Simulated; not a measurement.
# What strain tensor (xx, yy, zz, yz, xz, xy) = (+1.33, −1.05, −0.44, −0.56, +0.22, +0.97) % does to NiO

Start from NiO in the rock salt structure (space group Fm-3m, No. 225; a = 4.191 Å; ferromagnetic). Axes: x, y, z lie along the cube axes.

Modification: the symmetric strain tensor [0.0133 0.0097 0.0022; 0.0097 -0.0105 -0.0056; 0.0022 -0.0056 -0.0044]; the atoms relax in the strained cell.

Calculations: Kohn–Sham DFT with the r2SCAN functional, run with PAW and 500 eV plane waves, scalar-relativistic without spin-orbit coupling, earlier PAW set. k-mesh 13×13×13 (Γ-centred); smearing 0.05 eV (Fermi–Dirac).

| quantity | base | changed | shift |
|---|---|---|---|
| volume per atom | 9.20 Å³ | 9.18 Å³ | -0.02 Å³ |
| space group | Fm-3m (No. 225) | P-1 (No. 2) | – |
| energy relative to the base (free energy F) | 0 meV/atom | +3.4 meV/atom | +3.4 meV/atom |
| pressure (mean of the normal stresses, compression positive) | 0.0 GPa | 0.6 GPa | +0.6 GPa |
| band gap | 0.85 eV | 0.70 eV | -0.15 eV |
| gap character | – | indirect, R → Γ | – |
| smallest direct gap | 1.74 eV | 1.57 eV | -0.17 eV |
| electron mass | – | 0.28 mₑ along x, 2.0 mₑ along y, 1.4 mₑ along z (at Γ) | – |
| magnetic state | ferromagnetic | ferromagnetic | – |
| largest site moment | 1.67 μB | 1.67 μB | 0.00 μB |
| stress (xx, yy, zz, yz, xz, xy; compression positive) | – | (-2.9, 3.1, 1.4, 1.0, -0.3, -1.6) GPa | – |

Cost of the whole job for the changed cell (relaxation, final SCF and bands): very roughly 4 core-minutes.

Effective masses come from finite differences of ±0.01 Å⁻¹. No phonon test of stability was made. No Hubbard U is applied and the magnetic state is the run's own (NiO ferromagnetic); other magnetic orders, which need larger cells, were not tried and can change the gap. A gap here joins edges of opposite spin (a spin-flip gap). In its common phase, real NiO is an antiferromagnetic insulator at low temperature. k-point labels follow each cell's own Brillouin zone.
